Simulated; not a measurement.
This concerns the formation energy of GaP (zinc blende, F-43m) from the elements. Reaction: P (black phosphorus) + Ga (Cmce) → GaP (zinc blende). Negative: the products are lower in energy. The value is per atom of the solid.

GaP (zinc blende, F-43m), 2 atoms in the cell, k-point mesh 10×10×10 on the run's own vectors.
```yaml
crystal:
  lattice:
    - [0.00000, 2.72318, 2.72318]
    - [2.72318, 0.00000, 2.72318]
    - [2.72318, 2.72318, 0.00000]
  atoms:
    - { symbol: Ga, position: [0.00000, 0.00000, 0.00000] }
    - { symbol: P, position: [0.75000, 0.75000, 0.75000] }
```

P (black phosphorus, Cmce), 4 atoms in the cell, k-point mesh 10×8×10 on the run's own vectors. Conventional cell: a = 3.323 Å, b = 10.191 Å, c = 4.158 Å, α = β = γ = 90.00°.

Ga (Cmce), 4 atoms in the cell, k-point mesh 16×16×14 on the run's own vectors. Conventional cell: a = 4.513 Å, b = 7.630 Å, c = 4.507 Å, α = 90.00°, β = 90.00°, γ = 90.00°.

All numbers come from an electronic-structure code, plane waves with PAW, its PAW set soft_1, cutoff 420 eV, 500 eV for r2SCAN. The structures are at rest with PBE+D3(BJ); other levels are single points on them. HSE06 runs on coarser k-point meshes, mended by the PBE difference between the two meshes. Some cells are metallic or hold partly filled levels, where a hybrid on a coarse mesh is less sure. Neutral cells; Fermi-Dirac smearing of at most 0.10 eV in the solids, energies taken to zero width. The lattices are those relaxed with PBE+D3(BJ), so at other levels the solids can be strained, which adds to the spread. A dispersion term (D3(BJ), or D4 for r2SCAN) was computed beside these levels and is taken off wherever the name lacks it. Nuclei at rest; no vibrational terms.

Problem. Give the value at the level r2SCAN+D4.

Solution. -0.54 eV/atom, for P (black phosphorus) + Ga (Cmce) → GaP (zinc blende).

Problem. What do the other levels give, and how wide is the spread?

Solution. 
```tsv
Level	value (eV/atom)	less r2SCAN+D4
PBE+D3(BJ)	-0.42	0.12
r2SCAN	-0.55	-0.01
HSE06	-0.54	0.00
```

The levels shown span 0.13 eV/atom, from r2SCAN (-0.55) to PBE+D3(BJ) (-0.42).
